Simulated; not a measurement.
Start of a relaxation of Mg(S,Se) alloy cell Mg4SSe3 (wurtzite start), prepared with a machine-learned potential:

```xyz
16
Lattice="8.4058 0.0000 0.0000 0.0000 7.2781 0.0000 0.0000 0.0000 6.8115" Properties=species:S:1:pos:R:3 pbc="T T T"
Mg     0.0000     2.5345     0.0825
Mg     4.2029     2.4071    -0.0157
Mg     2.0013     6.0208    -0.0348
Mg     6.4045     6.0208    -0.0348
Mg     2.0013     1.2573     3.3709
Mg     6.4045     1.2573     3.3709
Mg     4.2029     4.8710     3.3900
Mg     0.0000     4.7436     3.4883
S      0.0000     2.4570     2.5514
Se     4.2029     2.4031     2.5759
Se     2.0527     6.0615     2.5600
Se     6.3531     6.0615     2.5600
Se     2.0527     1.2166     5.9658
Se     6.3531     1.2166     5.9658
Se     4.2029     4.8750     5.9817
S      0.0000     4.8211     5.9572
```

Computed with PBE (plane waves to 420 eV, PAW). Scalar-relativistic, without spin–orbit coupling. Its k-point mesh 3×4×4, Fermi–Dirac width 0.01 eV.

Held fixed: nothing of the cell; free forces relaxed under 0.03 eV/Å.

**Question.** What does it relax into, and how much energy is released?

**Answer.** The energy falls by 0.017 eV, and the end has space group Pmc2_1, which the start had and the run cannot lower.

```xyz
16
Lattice="8.4196 0.0000 0.0000 0.0000 7.2751 0.0000 0.0000 0.0000 6.7657" Properties=species:S:1:pos:R:3 pbc="T T T"
Mg     0.0000     2.5158     0.0832
Mg     4.2098     2.4031    -0.0407
Mg     2.0253     6.0280    -0.0440
Mg     6.3943     6.0280    -0.0440
Mg     2.0253     1.2471     3.3388
Mg     6.3943     1.2471     3.3388
Mg     4.2098     4.8720     3.3421
Mg     0.0000     4.7593     3.4661
S      0.0000     2.4528     2.5633
Se     4.2098     2.4086     2.5509
Se     2.0509     6.0512     2.5534
Se     6.3688     6.0512     2.5534
Se     2.0509     1.2240     5.9363
Se     6.3688     1.2240     5.9363
Se     4.2098     4.8665     5.9338
S      0.0000     4.8223     5.9462
```
